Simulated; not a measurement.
# A computed series for GaP: response to strain

Consider GaP in the zinc blende structure (space group F-43m, No. 216; a = 5.5060 Å). Axes: x, y, z lie along the cube axes.

Strains are applied to the cell and any free atomic positions relax; under biaxial strain the out-of-plane vector relaxes too.

Calculations: Kohn–Sham DFT with the PBE functional, run with PAW and 420 eV plane waves, scalar-relativistic without spin-orbit coupling.

```json
[
 {"biaxial strain, plane normal [001], relaxed out of plane (%)": "0", "out-of-plane strain (%)": "0.00"},
 {"biaxial strain, plane normal [001], relaxed out of plane (%)": "0.5", "out-of-plane strain (%)": "-0.41"},
 {"biaxial strain, plane normal [001], relaxed out of plane (%)": "1", "out-of-plane strain (%)": "?"},
 {"biaxial strain, plane normal [001], relaxed out of plane (%)": "1.5", "out-of-plane strain (%)": "-1.26"},
 {"biaxial strain, plane normal [001], relaxed out of plane (%)": "2", "out-of-plane strain (%)": "-1.68"},
 {"biaxial strain, plane normal [001], relaxed out of plane (%)": "2.5", "out-of-plane strain (%)": "-2.11"},
 {"biaxial strain, plane normal [001], relaxed out of plane (%)": "3", "out-of-plane strain (%)": "-2.54"}
]
```

**Question.** Fit ε⊥ = −νε + γε² (strains in %) to the rows shown and predict the withheld row.

**Answer.** Least squares on the printed values gives ν = 0.83 (the biaxial Poisson response) and γ = -0.006 (largest residual 0.01 %); this predicts -0.83 %, and the run gives -0.83 %, in agreement.

Gaps are Kohn–Sham eigenvalue differences; semilocal functionals usually give less than the measured gap. No phonon test of stability was made.
